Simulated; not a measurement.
# A computed series for AgCl: response to strain

Base system: AgCl in the rock salt structure (space group Fm-3m, No. 225).

```
CELL_PARAMETERS angstrom
      0.00000     2.72374     2.72374
      2.72374     0.00000     2.72374
      2.72374     2.72374     0.00000
ATOMIC_POSITIONS crystal
  Ag 0.00000 0.00000 0.00000
  Cl 0.50000 0.50000 0.50000
```

Cartesian axes are those of the cell as printed.

Strains are applied to the cell and any free atomic positions relax; under biaxial strain the out-of-plane vector relaxes too.

All numbers come from PBEsol/PAW, without spin-orbit coupling.

Notes on the quantities. energy relative to the base: free energy F.

```json
[
 {"change": "base", "gap character": "–", "volume per atom": "20.21 Å³", "energy relative to the base": "0 meV/atom"},
 {"change": "biaxial strain −2.50 %, plane normal [111], relaxed out of plane", "gap character": "indirect, L → Γ", "volume per atom": "20.01 Å³", "energy relative to the base": "+2.0 meV/atom"},
 {"change": "biaxial strain −2.08 %, plane normal [111], relaxed out of plane", "gap character": "indirect, L → Γ", "volume per atom": "20.05 Å³", "energy relative to the base": "+1.4 meV/atom"},
 {"change": "biaxial strain −1.25 %, plane normal [111], relaxed out of plane", "gap character": "indirect, L → Γ", "volume per atom": "20.12 Å³", "energy relative to the base": "+0.5 meV/atom"},
 {"change": "biaxial strain −0.83 %, plane normal [111], relaxed out of plane", "gap character": "indirect, L → Γ", "volume per atom": "20.15 Å³", "energy relative to the base": "+0.2 meV/atom"},
 {"change": "biaxial strain −0.42 %, plane normal [111], relaxed out of plane", "gap character": "indirect, L → Γ", "volume per atom": "20.18 Å³", "energy relative to the base": "+0.1 meV/atom"},
 {"change": "biaxial strain +0.83 %, plane normal [111], relaxed out of plane", "gap character": "indirect, T → Γ", "volume per atom": "___", "energy relative to the base": "+0.2 meV/atom"},
 {"change": "biaxial strain +1.67 %, plane normal [111], relaxed out of plane", "gap character": "indirect, T → Γ", "volume per atom": "20.29 Å³", "energy relative to the base": "+0.9 meV/atom"},
 {"change": "biaxial strain +2.08 %, plane normal [111], relaxed out of plane", "gap character": "indirect, T → Γ", "volume per atom": "20.30 Å³", "energy relative to the base": "+1.4 meV/atom"},
 {"change": "biaxial strain +2.50 %, plane normal [111], relaxed out of plane", "gap character": "indirect, T → Γ", "volume per atom": "20.32 Å³", "energy relative to the base": "+2.0 meV/atom"}
]
```

Task: What belongs in the blanks?

Result: 
- biaxial strain +0.83 %, plane normal [111], relaxed out of plane, volume per atom: 20.25 Å³

Stability against distortions was not tested. Labels are those of the standard path for the cell's own space group.
